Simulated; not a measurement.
**wurtzite GaN (0 0 1) on zinc-blende BP (1 1 1) (film strained to the substrate, faces as cut)**

A periodic stack without vacuum, wurtzite GaN (0 0 1) on zinc-blende BP (1 1 1) (film strained to the substrate, faces as cut): substrate slab B5P5, film Ga6N6, surface cells [[1, -1], [0, 1]] and [[0, -1], [1, 1]], film strained by -0.1 and -0.1 %, faces P/B and N/Ga as cut (like faces can put a slab off its formula).

The start was prepared with a machine-learned potential, and the result is one local minimum, with the in-plane cell held and forces under 0.04 eV/Å; the film can end far from its bulk form.

Methods: PBE (plane waves to 420 eV, PAW); HSE06 (plane waves to 420 eV, PAW). Geometries and values that name no level are of the first. Spin–orbit coupling is left out; PBE gaps are too small against experiment. Its k-point mesh 8×8×1, Fermi–Dirac width 0.05 eV. HSE06 ran on meshes of its own (7×7×7, 6×6×3); its edges and gaps are taken over the mesh and over extra points off it, mostly where PBE has its edges.

* **interface area**: 9.0 Å²
* **period**: 29.95 Å
* **gaps between the outermost planes at the two interfaces**: 1.42 and 2.25 Å
* **B–N contacts across the interfaces within 1.22 times the sum of covalent radii**: 1, mean 1.42 Å
* **Ga–P contacts across the interfaces within 1.22 times the sum of covalent radii**: 1, mean 2.36 Å
* **two interfaces**: unlike, so that offsets are their mean
* **Fermi level over the substrate's valence edge (PBE)**: +0.68 eV
* **valence offset, film less substrate (PBE, at the middle of a substrate layer that carries a field)**: -1.78 eV
* **conduction offset (PBE, at the middle of a substrate layer that carries a field)**: -1.31 eV
* **valence offset, film less substrate (HSE06 edges on the PBE line-up, at the middle of a substrate layer that carries a field)**: -2.17 eV
* **conduction offset (HSE06 edges on the PBE line-up, at the middle of a substrate layer that carries a field)**: -1.20 eV
* **spin-polarised check at this geometry**: falls back to no moment
* **slope of the mean potential energy in the substrate**: -2.5 MV/cm × e
* **levels of the stack inside the substrate's PBE gap at the listed points (of the film's bands or of the interfaces)**: 1

```
CELL_PARAMETERS angstrom
      3.21609     0.00068    -0.02781
     -1.60787     2.78398     0.09984
      0.68538     0.67362    29.98267
ATOMIC_POSITIONS crystal
  B  0.26514 0.59639 0.10352
  B  0.56286 0.21135 0.19146
  B  0.85940 0.82816 0.27908
  B  0.15578 0.44527 0.36691
  B  0.45474 0.05991 0.45161
  P  0.33035 0.59276 0.03898
  P  0.59011 0.24941 0.12561
  P  0.88700 0.86547 0.21332
  P  0.18352 0.48227 0.30098
  P  0.47954 0.09883 0.38968
  Ga 0.09149 0.35167 0.52424
  Ga 0.38756 0.96591 0.61250
  N  0.06372 0.31227 0.58972
  N  0.43522 0.03308 0.49917
  Ga 0.01761 0.24852 0.70020
  Ga 0.31431 0.86425 0.78784
  N  0.99033 0.21048 0.76554
  N  0.36030 0.92808 0.67778
  Ga 0.94461 0.14636 0.87549
  Ga 0.23768 0.76536 0.96373
  N  0.91570 0.10981 0.94094
  N  0.28714 0.82597 0.85323
```
